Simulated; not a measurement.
An input (PBE (PAW, spin-orbit coupling left out)):

Input:
```yaml
crystal:
  lattice:
    - [2.9391351522, 0, 0]
    - [-1.4695675761, 2.545365707, 0]
    - [0, 0, 4.6500900216]
  atoms:
    - { symbol: Ti, position: [0.3333333333, 0.6666666667, 0.75] }
    - { symbol: Ti, position: [0.6666666667, 0.3333333333, 0.25] }
basis: { ecutwfc: 420, ecutrho_ratio: 4, xc_grid: 2, fft_grid_basis: typed }
kpoints: { mp_grid: { grid: [18, 18, 10] } }
hamiltonian:
  xc: pbe
  dispersion: none
  pseudopotentials: { kind: paw }
scf: { occupations: { method: fermi_dirac, width: 0.05 }, convergence: { dr2_threshold: 0.0000000002 } }
output: { forces: true, stress: true }
checkpoint: { write: state.ck, write_every: 1000 }
```

Which symmetry and how many k-points will the program report, and about how many plane waves at Γ?

Space group P63/mmc (ITA 194) with 24 operations, k-points 222 of 3240, and 687 plane waves at Γ.

Whether these cells are dynamically stable was not tested. All final runs are without spin polarisation. The cell was made from Zr by this change: Zr → Ti.
